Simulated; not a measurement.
Here is the system:

```
LiCl
1.0
    0.00000     2.52052     2.52052
    2.81228     0.00000     2.52052
    2.81228     2.52052     0.00000
Cl Li
1 1
Cartesian
  0.00000   0.00000   0.00000
  2.81228   2.52052   2.52052
```

No spin polarisation.

Level of theory: PBE, PAW, cutoff 420 eV, no SOC. Settings: 11×11×11 k-points, 0.05 eV Fermi–Dirac smearing.

Q: Predict the band gap.

A: 5.92 eV.

Q: What hole mass does the calculation give?

A: 0.54 mₑ along x, 2.6 mₑ across (at Γ).

Q: What is the computed electron mass?

A: 0.42 mₑ along x, 0.49 mₑ across (at Γ).

Q: Predict the space group.

A: I4/mmm (No. 139).

Load acts through the strain it causes; cell and atoms are relaxed under it. Masses are band curvatures over ±0.01 Å⁻¹ around the edge. Stability under load was not tested beyond the relaxation. The cell was made from LiCl in the rock salt structure (space group Fm-3m, No. 225) by this change: uniaxial stress, 2 GPa tension along x.
